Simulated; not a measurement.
A structure of Ge 3C slid on a glide plane off equilibrium:

```
CELL_PARAMETERS angstrom
      4.07294     0.00000     0.00000
     -2.03647     3.52727     0.00000
      0.00000     1.41091    19.95323
ATOMIC_POSITIONS crystal
  Ge 0.00000 0.00000 0.00000
  Ge 0.97500 0.95000 0.12500
  Ge 0.30000 0.60000 0.16667
  Ge 0.27500 0.55000 0.29167
  Ge 0.60000 0.20000 0.33333
  Ge 0.57500 0.15000 0.45833
  Ge 0.90000 0.80000 0.50000
  Ge 0.87500 0.75000 0.62500
  Ge 0.20000 0.40000 0.66667
  Ge 0.17500 0.35000 0.79167
  Ge 0.50000 0.00000 0.83333
  Ge 0.47500 0.95000 0.95833
```

Calculation: PBE (plane waves to 420 eV, PAW). Scalar-relativistic, without spin–orbit coupling. Its k-point mesh 12×12×2, Fermi–Dirac width 0.01 eV.

Question: What forces act on the atoms (eV/Å, in the order given)?

Answer: 
| atom | Fx | Fy | Fz |
|---|---|---|---|
| Ge1 | 0.000 | 1.208 | 2.325 |
| Ge2 | 0.000 | -0.009 | -0.019 |
| Ge3 | 0.000 | 0.020 | 0.009 |
| Ge4 | 0.000 | 0.001 | 0.006 |
| Ge5 | 0.000 | 0.009 | -0.011 |
| Ge6 | 0.000 | -0.004 | 0.012 |
| Ge7 | 0.000 | 0.004 | -0.012 |
| Ge8 | 0.000 | -0.009 | 0.011 |
| Ge9 | 0.000 | -0.001 | -0.006 |
| Ge10 | 0.000 | -0.020 | -0.009 |
| Ge11 | 0.000 | 0.009 | 0.019 |
| Ge12 | 0.000 | -1.208 | -2.325 |
